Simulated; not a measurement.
**SiC under load (space group I-4m2): band-edge transport data**

Given:

```
CSi
1.0
    0.00000     2.17517     2.19060
    2.17517     0.00000     2.19060
    2.17517     2.17517     0.00000
Si C
1 1
Direct
  0.25000   0.25000   0.25000
  0.00000   0.00000   0.00000
```

Computed with r2SCAN with spin-orbit coupling, rigid bands (plane waves, PAW). Condition of this run: uniaxial stress zz = -2 GPa (compression positive) (the target of the relaxation). Geometry: cell and atoms relaxed with r2SCAN, then loaded as said.

- band gap: 1.67 eV
- electron conductivity mass (300 K, dilute): 0.34 (x), 0.34 (y), 0.24 (z) mₑ
- hole conductivity mass (300 K, dilute): 0.65 (x), 0.65 (y), 0.72 (z) mₑ
- effective density of states N_c (300 K): 9.9e18 cm⁻³
- effective density of states N_v (300 K): 8.3e19 cm⁻³
- density-of-states mass, electrons: 0.54 mₑ
- density-of-states mass, holes: 2.2 mₑ
- Seebeck coefficient, n-type 1e19 cm⁻³, 300 K: -230 μV/K
- best n-type power factor at 300 K for τ = 10 fs (best axis; densities from 1e16 to 1e21 cm⁻³ tried, whether or not they can be reached): 7.1 μW/(cm·K²) at 3e19 cm⁻³
- Seebeck coefficient, p-type 1e19 cm⁻³, 300 K: 424 μV/K
- best p-type power factor at 300 K for τ = 10 fs (best axis; densities from 1e16 to 1e21 cm⁻³ tried, whether or not they can be reached): 29 μW/(cm·K²) at 3e20 cm⁻³

Rigid bands; masses and Seebeck coefficients take one relaxation time τ for all states and one kind of carrier; polarons and phonon drag are left out.
